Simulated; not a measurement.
For MoGe2 (model structure, started from the AlB2 type, P6/mmm, No. 191, 3 atoms in the cell), PBEsol (PAW) gives:

```
Quantity                     Value
-------------------  -------------
lattice parameter a        4.568 Å
lattice parameter c        2.619 Å
formation enthalpy   0.334 eV/atom
```

### Question
What does PBE-D3(BJ) (plane waves, PAW) give for the same quantities?

### Answer

- lattice constant a: 4.568 Å (is nearly the same)
- lattice parameter c: 2.624 Å (goes up by 0.2 %)
- formation enthalpy: 0.330 eV/atom (drops by 0.004 eV/atom)

Changes are worked out from the printed values.

Unless a cell is named, each level is at its own relaxed cell (PBEsol 15.78, PBE-D3(BJ) 15.81 Å³/atom).

The program's density-functional and Hartree–Fock values are scalar-relativistic unless marked +SOC, with PAW data made under PBE.

A model structure was made by putting elements into a prototype or built by hand; it is no filed structure, need not be a known phase, and can be a saddle point held by its symmetry.
